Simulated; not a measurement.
Start from Nb2O5 (space group C2/c, No. 15).

```
Nb2O5
1.0
    6.39352    -2.44326     0.00000
    6.39352     2.44326     0.00000
   -1.37711     0.00000     5.37817
Nb O
4 10
Cartesian
  4.25726  -1.26357   1.31997
  7.15269   1.26357   4.05820
  7.84124  -1.26357   1.36911
  3.56870   1.26357   4.00906
  2.45312  -0.34388   0.68838
  8.95682   0.34388   4.68980
  9.64538  -0.34388   2.00071
  1.76457   0.34388   3.37746
  5.36070   1.92640   4.03363
  6.04925  -1.92640   1.34454
  6.46428  -0.25411   5.25235
  4.94566   0.25411   0.12583
  4.25711  -0.25411   2.81491
  7.15284   0.25411   2.56326
```

Cartesian axes are those of the cell as printed.

Level of theory: PBEsol, PAW, cutoff 420 eV, no spin-orbit coupling.

For the base:

```
Property                        Result
-----------------------------  -------
Shortest interatomic distance  1.804 Å
```

Now apply this change: uniaxial strain ε_xx = +1.99 %, all other strain components held at zero; the atoms relax in the strained cell.

**Question.** How does this affect the largest internal atomic displacement?

**Answer.** The largest internal atomic displacement amounts to 0.043 Å.

**Question.** Predict the new shortest interatomic distance.

**Answer.** The shortest interatomic distance grows by 0.0025 Å, from 1.804 Å to 1.806 Å.

**Question.** What happens to the stress?

**Answer.** The stress (xx, yy, zz, yz, xz, xy; compression positive) amounts to (-5.51, -1.78, -1.60, 0.00, 0.51, 0.00) GPa.

**Question.** How does this affect the energy relative to the base?

**Answer.** The energy increases by 4.1 meV/atom.

No phonon test of stability was made.
